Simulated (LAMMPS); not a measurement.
Quenches at 1e+12 K/s across the composition of Al (fcc) with a share x of Al sites Co; each row starts from its own melt temperature.

Level of theory: classical MD, pair style eam/alloy, file CoAl.eam.alloy, run in LAMMPS. This potential was made for the ordered B2 compound CoAl, so its densities for glasses, above all the Al-rich ones, are extrapolations. Densities are at 300 K and zero pressure, after the quench.

```tsv
x	density	state
0.1	2.98 g/cm³ (one sample)	glass
0.25	3.84 g/cm³ (one sample)	glass
0.5	5.60 g/cm³ (one sample)	glass
```
